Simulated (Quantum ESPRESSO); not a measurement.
Output of a Quantum ESPRESSO run (abridged):

```
     G-vector sticks info
     --------------------
     sticks:   dense  smooth     PW     G-vecs:    dense   smooth      PW
     Sum         461     375    121                17463    12505    2309

     bravais-lattice index     =            0
     lattice parameter (alat)  =       5.7114  a.u.
     unit-cell volume          =     366.0119 (a.u.)^3
     number of atoms/cell      =            4
     number of atomic types    =            1
     number of electrons       =        28.00
     number of Kohn-Sham states=           18
     kinetic-energy cutoff     =      40.0000  Ry
     charge density cutoff     =     200.0000  Ry
     scf convergence threshold =      1.0E-08
     mixing beta               =       0.4000
     number of iterations used =            8  plain     mixing
     Exchange-correlation= SLA  PW   PSX  PSC
                           (   1   4  10   8   0   0   0)

     crystal axes: (cart. coord. in units of alat)
               a(1) = (   0.850036  -0.526725   0.000000 )
               a(2) = (   0.850036   0.526725   0.000000 )
               a(3) = (  -0.186914   0.000000   2.193891 )

     reciprocal axes: (cart. coord. in units 2 pi/alat)
               b(1) = (  0.588211 -0.949262  0.050114 )
               b(2) = (  0.588211  0.949262  0.050114 )
               b(3) = ( -0.000000  0.000000  0.455811 )

     ./f_pbesol_v1.4.uspp.F.UPF
     Pseudo is Ultrasoft, Zval =  7.0
     Using radial grid of  799 points,  4 beta functions with:
     Q(r) pseudized with  8 coefficients,  rinner =    0.950   0.950   0.950

     atomic species   valence    mass     pseudopotential
     F                 7.00    18.99840     F ( 1.00)

     No symmetry found

   Cartesian axes

     site n.     atom                  positions (alat units)
         1        F      tau(   1) = (   1.1727725   0.1682886   1.3284032  )
         2        F      tau(   2) = (   0.3403844  -0.1682886   0.8820319  )
         3        F      tau(   3) = (   0.2469272   0.1682886   1.9789774  )
         4        F      tau(   4) = (   1.2662299  -0.1682886   0.2149136  )

     number of k points=    26  Fermi-Dirac smearing, width (Ry)=  0.0007
                       cart. coord. in units 2pi/alat
        k(    1) = (   0.0000000   0.0000000   0.0000000), wk =   0.0400000
        k(    2) = (   0.0000000   0.0000000  -0.2279056), wk =   0.0400000
        k(    3) = (   0.1176421   0.1898524   0.0100228), wk =   0.0800000
   [... 23 lines left out ...]

     Dense  grid:    17463 G-vectors     FFT dimensions: (  25,  25,  60)

     Smooth grid:    12505 G-vectors     FFT dimensions: (  24,  24,  54)

     Initial potential from superposition of free atoms

     Self-consistent Calculation

     iteration #  1     ecut=    40.00 Ry     beta= 0.40
     Davidson diagonalization with overlap
     ethr =  1.00E-02,  avg # of iterations =  5.1

     Threshold (ethr) on eigenvalues was too large:
     Diagonalizing with lowered threshold

     Davidson diagonalization with overlap
     ethr =  9.22E-04,  avg # of iterations =  1.2

     total energy              =    -193.43905292 Ry
     estimated scf accuracy    <       0.25684374 Ry

     iteration #  2     ecut=    40.00 Ry     beta= 0.40
     Davidson diagonalization with overlap
     ethr =  9.17E-04,  avg # of iterations =  1.0

     total energy              =    -193.41040029 Ry
     estimated scf accuracy    <       0.07148995 Ry

     iteration #  3     ecut=    40.00 Ry     beta= 0.40
     Davidson diagonalization with overlap
     ethr =  2.55E-04,  avg # of iterations =  1.0

     total energy              =    -193.41379154 Ry
     estimated scf accuracy    <       0.00187626 Ry

   [... 4 blocks of this kind left out ...]

     iteration #  8     ecut=    40.00 Ry     beta= 0.40
     Davidson diagonalization with overlap
     ethr =  3.60E-10,  avg # of iterations =  1.1

     total energy              =    -193.41397743 Ry
     estimated scf accuracy    <       0.00000001 Ry

     iteration #  9     ecut=    40.00 Ry     beta= 0.40
     Davidson diagonalization with overlap
     ethr =  4.14E-11,  avg # of iterations =  2.0

     End of self-consistent calculation

          k = 0.0000 0.0000 0.0000 (  1561 PWs)   bands (ev):

   -27.5093 -26.7839 -21.5404 -20.9607  -9.3414  -8.1793  -5.8517  -5.6776
    -5.4615  -5.3048  -3.1306  -2.7868  -2.6961  -2.6325  -0.3979   0.8298
     7.2337   9.6865

          k = 0.0000 0.0000-0.2279 (  1546 PWs)   bands (ev):

   -27.4966 -26.8037 -21.3238 -21.1801  -8.9580  -8.6349  -5.7919  -5.6757
    -5.4255  -5.3069  -3.0068  -2.9788  -2.6732  -2.6555  -0.0563   0.4811
     8.0805   8.1737

   [... 24 blocks of this kind left out ...]

     the Fermi energy is    -1.8700 ev

!    total energy              =    -193.41397751 Ry
     estimated scf accuracy    <          1.5E-09 Ry
     smearing contrib. (-TS)   =       0.00000000 Ry
     internal energy E=F+TS    =    -193.41397751 Ry

     The total energy is F=E-TS. E is the sum of the following terms:
     one-electron contribution =    -113.46141561 Ry
     hartree contribution      =      69.14550873 Ry
     xc contribution           =     -35.91146113 Ry
     ewald contribution        =    -113.18660949 Ry

     convergence has been achieved in   9 iterations

     Forces acting on atoms (cartesian axes, Ry/au):

     atom    1 type  1   force =     0.00202701    0.02401463   -0.05767208
     atom    2 type  1   force =    -0.00206674   -0.02408427    0.05703795
     atom    3 type  1   force =    -0.00032056    0.00663670    0.01227257
     atom    4 type  1   force =     0.00036029   -0.00656706   -0.01163844

     Total force =     0.090100     Total SCF correction =     0.000131

          total   stress  (Ry/bohr**3)                   (kbar)     P=      -25.40
   0.00004060  -0.00000617   0.00002682            5.97       -0.91        3.95
  -0.00000617  -0.00006318   0.00013936           -0.91       -9.29       20.50
   0.00002682   0.00013936  -0.00049534            3.95       20.50      -72.87

   JOB DONE.
```

Problem. Write an input that gives this output.

Solution. Other spellings and defaults could give the same log, and not every line can be read from it. The input that was run (DFT, PBEsol, plane waves, GBRV 1.5 ultrasoft (PBESOL) pseudopotentials):

```fortran
&control
 calculation = 'scf'
 outdir = './tmp/'
 pseudo_dir = './'
 tprnfor = .true.
 tstress = .true.
/
&system
 ibrav = 0
 nat = 4
 ntyp = 1
 ecutwfc = 40
 ecutrho = 200
 occupations = 'smearing'
 smearing = 'fd'
 degauss = 0.000734986
/
&electrons
 conv_thr = 1.0d-8
 mixing_beta = 0.4
/
ATOMIC_SPECIES
F     18.9984  f_pbesol_v1.4.uspp.F.UPF
ATOMIC_POSITIONS angstrom
F     3.5445241245    0.5086264275    4.0148936642
F     1.0287593849   -0.5086264275    2.6658054219
F     0.7462993849    0.5086264275    5.9811539219
F     3.8269846151   -0.5086264275    0.6495430781
K_POINTS automatic
5 5 2  0 0 0
CELL_PARAMETERS angstrom
   2.5691020000    -1.5919450000     0.0000000000
   2.5691020000     1.5919450000     0.0000000000
  -0.5649200000     0.0000000000     6.6306970000
```

The starting cell comes from a database of computed structures (which also holds hypothetical and non-ambient phases and stackings), without a prior relaxation at this level. Its lattice was rescaled by up to half a per cent. One atom was moved a little off its site on purpose. Forces in this geometry exceed 1 eV/Å.
